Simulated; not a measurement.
TiO₂ (P4_2/mnm), PBEsol, rigid bands run with an electronic-structure code: band gap 1.87 eV, N_c = 1.13e20 cm⁻³ and N_v = 1.02e20 cm⁻³ at 300 K, conductivity masses along y (a = (4.59, 0.00, 0.00) Å; b = (0.00, 4.59, 0.00) Å; c = (0.00, 0.00, 2.94) Å) of 1.08 mₑ (electrons) and 1.97 mₑ (holes). Take k_BT = 0.02585 eV.

Task: A film of it is 5 nm thick, with its normal along the direction named. Estimate the confinement energies in an infinite well.

Result: ħ²π²/(2m t²) = 0.376 eV·nm²/(m/mₑ × t²) gives 13.9 meV for electrons and 7.64 meV for holes, so the gap would widen to about 1.89 eV. Finite barriers and nonparabolic bands lower this, and with several valleys or bands the heaviest mass along the normal sets the lowest level, not this average.

Task: What thermal injection velocity √(2k_BT/πm) limits a ballistic channel along the direction named?

Result: 5.18e6 cm/s for electrons and 3.83e6 cm/s for holes, a ratio of √(m_h/m_e) = 1.35, for dilute carriers.

Task: Find the intrinsic carrier density and the intrinsic Fermi level.

Result: n_i = √(N_c N_v) exp(−E_g/2k_BT) = 1.07e20 × exp(−36.17) = 2.1e4 cm⁻³. The level lies (k_BT/2) ln(N_v/N_c) = -1 meV from mid-gap (positive towards the conduction band). Each 0.1 eV added to the gap lowers n_i by a factor of 6.9.

Rigid, parabolic bands with the computed gap; masses take one relaxation time for all states. Spin-orbit coupling is left out; where it splits the top of the valence band, N_v and the p-type Seebeck coefficient come out somewhat high without it.
